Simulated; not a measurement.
PdF2 in the rutile structure (space group P4_2/mnm, No. 136)

```
PdF2
1.0
    4.81055     0.00000     0.00000
    0.00000     4.81055     0.00000
    0.00000     0.00000     3.47132
Pd F
2 4
Direct
  0.50000   0.50000   0.50000
  0.00000   0.00000   0.00000
  0.69532   0.69532   0.00000
  0.30468   0.30468   0.00000
  0.80468   0.19532   0.50000
  0.19532   0.80468   0.50000
```

Calculations: PBEsol/PAW, no spin-orbit coupling. Settings: 10×10×13 k-points, 0.05 eV Fermi–Dirac smearing.

The volume per atom is 13.39 Å³ and the density comes out as 5.97 g/cm³. The band gap comes out as zero and the total energy is -2834.997 eV/atom (σ→0; compares only within this code and set-up).

Whether these cells are dynamically stable was not tested. Seeded moments were not kept for the base. No Hubbard U is applied, and correlation can decide whether such a compound is a metal. The final runs are not spin-polarised.
